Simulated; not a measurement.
**(CaS)10/(CdS)4 rock salt (001) superlattice on CdS (CdS held in this type, which need not be the stable form)**

A (001) superlattice of 10 layers of CaS and 4 of CdS (both in the rock salt type), in-plane lattice that of CdS; the cell holds Ca10S14Cd4 (CdS held in this type, which need not be the stable form). Offsets are the edge of CdS less that of CaS.

Levels used, each named beside its values: PBE (plane waves to 420 eV, PAW); HSE06 (plane waves to 420 eV, PAW). Geometries and values that name no level are of the first. No spin–orbit coupling; PBE gaps are too small against experiment. Its k-point mesh 8×8×1, Fermi–Dirac width 0.01 eV. HSE06 ran on meshes of its own (5×5×4); its edges and gaps are taken over the mesh and over extra points off it, mostly where PBE has its edges.

```
Property                                                                               Result
----------------------------------------------------------------------  ---------------------
period                                                                                40.02 Å
in-plane lattice vector                                                               3.886 Å
strain of bulk CaS held on this lattice, in plane and along the normal  -3.79 %, then +1.57 %
PBE gap of the superlattice over the mesh and listed points off it                    0.81 eV
valence offset, CdS less CaS (PBE)                                                   +0.52 eV
valence offset, CdS less CaS (HSE06 edges on the PBE line-up)                        +0.55 eV
```

```xyz
28
Lattice="3.8857 0.0000 0.0000 0.0000 3.8857 0.0000 0.0000 0.0000 40.0169" Properties=species:S:1:pos:R:3 pbc="T T T"
Ca     0.0000     0.0000     0.0168
S      1.9429     1.9429     0.0387
Ca     1.9429     1.9429     2.9420
S      0.0000     0.0000     2.9356
Ca     0.0000     0.0000     5.8378
S      1.9429     1.9429     5.8398
Ca     1.9429     1.9429     8.7398
S      0.0000     0.0000     8.7392
Ca     0.0000     0.0000    11.6398
S      1.9429     1.9429    11.6401
Ca     1.9429     1.9429    14.5405
S      0.0000     0.0000    14.5402
Ca     0.0000     0.0000    17.4405
S      1.9429     1.9429    17.4411
Ca     1.9429     1.9429    20.3425
S      0.0000     0.0000    20.3405
Ca     0.0000     0.0000    23.2383
S      1.9429     1.9429    23.2447
Ca     1.9429     1.9429    26.1635
S      0.0000     0.0000    26.1416
Cd     0.0000     0.0000    28.9648
S      1.9429     1.9429    29.0112
Cd     1.9429     1.9429    31.7339
S      0.0000     0.0000    31.7164
Cd     0.0000     0.0000    34.4632
S      1.9429     1.9429    34.4807
Cd     1.9429     1.9429    37.2323
S      0.0000     0.0000    37.1860
```
